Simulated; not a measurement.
```xyz
24
Lattice="2.9095 0.0000 0.0000 0.0000 2.9095 0.0000 0.0000 0.0000 25.8327" Properties=species:S:1:pos:R:3 pbc="T T T"
Mg     0.0000     0.0000     0.0603
O      1.4547     1.4547     0.0597
Mg     1.4547     1.4547     2.2431
O      0.0000     0.0000     2.2438
Mg     0.0000     0.0000     4.4223
O      1.4547     1.4547     4.4222
Mg     1.4547     1.4547     6.6007
O      0.0000     0.0000     6.6009
Mg     0.0000     0.0000     8.7799
O      1.4547     1.4547     8.7792
Mg     1.4547     1.4547    10.9627
O      0.0000     0.0000    10.9634
V      0.0000     0.0000    13.3220
N      1.4547     1.4547    13.1246
V      1.4547     1.4547    15.1562
N      0.0000     0.0000    15.3318
V      0.0000     0.0000    17.4989
N      1.4547     1.4547    17.3237
V      1.4547     1.4547    19.3569
N      0.0000     0.0000    19.5321
V      0.0000     0.0000    21.6996
N      1.4547     1.4547    21.5241
V      1.4547     1.4547    23.5338
N      0.0000     0.0000    23.7313
```

These are PBE (plane waves to 420 eV, PAW) values and carry that method's errors. No spin–orbit coupling; the runs are not spin-polarised. Its k-point mesh 13×13×2, Fermi–Dirac width 0.05 eV.

Question: This cell holds two materials in layers. Name them, and give its band alignment.

Answer: A (001) superlattice of 6 layers of MgO and 6 of VN (both built in the rock salt type; on relaxing, the VN layer distorted, its V planes pairing up along the normal, and the barriers are for this distorted layer), in-plane lattice that of undistorted bulk VN; the cell holds Mg6O6V6N6. VN is a metal, and barriers are from its Fermi level to the edges of the other layer.
```
Quantity                                                                               Result
----------------------------------------------------------------------  ---------------------
strain of bulk MgO held on this lattice, in plane and along the normal  -3.27 %, then +2.44 %
hole barrier (PBE)                                                                    2.86 eV
electron barrier (PBE)                                                                1.92 eV
```
